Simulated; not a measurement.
```yaml
crystal:
  lattice:
    - [4.17207, 0.00000, 0.00000]
    - [0.00000, 4.17207, 0.00000]
    - [0.00000, 0.00000, 42.08722]
  atoms:
    - { symbol: Sr, position: [0.00000, 0.00000, 0.99929] }
    - { symbol: O, position: [0.50000, 0.50000, 0.99920] }
    - { symbol: Zr, position: [0.50000, 0.50000, 0.04880] }
    - { symbol: O, position: [0.50000, 0.00000, 0.04882] }
    - { symbol: O, position: [0.00000, 0.50000, 0.04882] }
    - { symbol: Sr, position: [0.00000, 0.00000, 0.09834] }
    - { symbol: O, position: [0.50000, 0.50000, 0.09833] }
    - { symbol: Zr, position: [0.50000, 0.50000, 0.14788] }
    - { symbol: O, position: [0.50000, 0.00000, 0.14786] }
    - { symbol: O, position: [0.00000, 0.50000, 0.14786] }
    - { symbol: Sr, position: [0.00000, 0.00000, 0.19745] }
    - { symbol: O, position: [0.50000, 0.50000, 0.19747] }
    - { symbol: Zr, position: [0.50000, 0.50000, 0.24681] }
    - { symbol: O, position: [0.50000, 0.00000, 0.24610] }
    - { symbol: O, position: [0.00000, 0.50000, 0.24610] }
    - { symbol: Ba, position: [0.00000, 0.00000, 0.29738] }
    - { symbol: O, position: [0.50000, 0.50000, 0.29762] }
    - { symbol: Hf, position: [0.50000, 0.50000, 0.34773] }
    - { symbol: O, position: [0.50000, 0.00000, 0.34767] }
    - { symbol: O, position: [0.00000, 0.50000, 0.34767] }
    - { symbol: Ba, position: [0.00000, 0.00000, 0.39794] }
    - { symbol: O, position: [0.50000, 0.50000, 0.39796] }
    - { symbol: Hf, position: [0.50000, 0.50000, 0.44814] }
    - { symbol: O, position: [0.50000, 0.00000, 0.44813] }
    - { symbol: O, position: [0.00000, 0.50000, 0.44813] }
    - { symbol: Ba, position: [0.00000, 0.00000, 0.49833] }
    - { symbol: O, position: [0.50000, 0.50000, 0.49833] }
    - { symbol: Hf, position: [0.50000, 0.50000, 0.54852] }
    - { symbol: O, position: [0.50000, 0.00000, 0.54852] }
    - { symbol: O, position: [0.00000, 0.50000, 0.54852] }
    - { symbol: Ba, position: [0.00000, 0.00000, 0.59871] }
    - { symbol: O, position: [0.50000, 0.50000, 0.59871] }
    - { symbol: Hf, position: [0.50000, 0.50000, 0.64890] }
    - { symbol: O, position: [0.50000, 0.00000, 0.64890] }
    - { symbol: O, position: [0.00000, 0.50000, 0.64890] }
    - { symbol: Ba, position: [0.00000, 0.00000, 0.69909] }
    - { symbol: O, position: [0.50000, 0.50000, 0.69908] }
    - { symbol: Hf, position: [0.50000, 0.50000, 0.74928] }
    - { symbol: O, position: [0.50000, 0.00000, 0.74928] }
    - { symbol: O, position: [0.00000, 0.50000, 0.74928] }
    - { symbol: Ba, position: [0.00000, 0.00000, 0.79947] }
    - { symbol: O, position: [0.50000, 0.50000, 0.79946] }
    - { symbol: Hf, position: [0.50000, 0.50000, 0.84967] }
    - { symbol: O, position: [0.50000, 0.00000, 0.84970] }
    - { symbol: O, position: [0.00000, 0.50000, 0.84970] }
    - { symbol: Ba, position: [0.00000, 0.00000, 0.89996] }
    - { symbol: O, position: [0.50000, 0.50000, 0.89980] }
    - { symbol: Hf, position: [0.50000, 0.50000, 0.95019] }
    - { symbol: O, position: [0.50000, 0.00000, 0.95084] }
    - { symbol: O, position: [0.00000, 0.50000, 0.95084] }
```

Levels used, each named beside its values: PBE (plane waves to 420 eV, PAW); HSE06 (plane waves to 420 eV, PAW). Geometries and values that name no level are of the first. Scalar-relativistic, without spin–orbit coupling; PBE gaps are too small against experiment. Its k-point mesh 6×6×1, Fermi–Dirac width 0.01 eV. HSE06 ran on meshes of its own (4×4×1); its edges and gaps are taken over the mesh and over extra points off it, mostly where PBE has its edges.

**Question.** This cell holds two materials in layers. Name them, and give its gap.

**Answer.** A (001) superlattice of 3 unit cells of SrZrO3 and 7 of BaHfO3 (both in the cubic perovskite type), in-plane lattice that of SrZrO3; the cell holds Sr3O30Zr3Ba7Hf7 (SrZrO3 held in this type, which need not be the stable form; untilted, as the cell's symmetry holds it, where a distortion can lie lower; ending in P4mm with a mean c/a of 1.01, so no longer cubic).
The strain of bulk BaHfO3 held on this lattice, in plane and along the normal comes out as -0.81 %, then +0.42 %. The PBE gap of the superlattice over the mesh and listed points off it is 3.32 eV and the HSE06 gap of the superlattice over the mesh and listed points off it comes out as 4.80 eV.
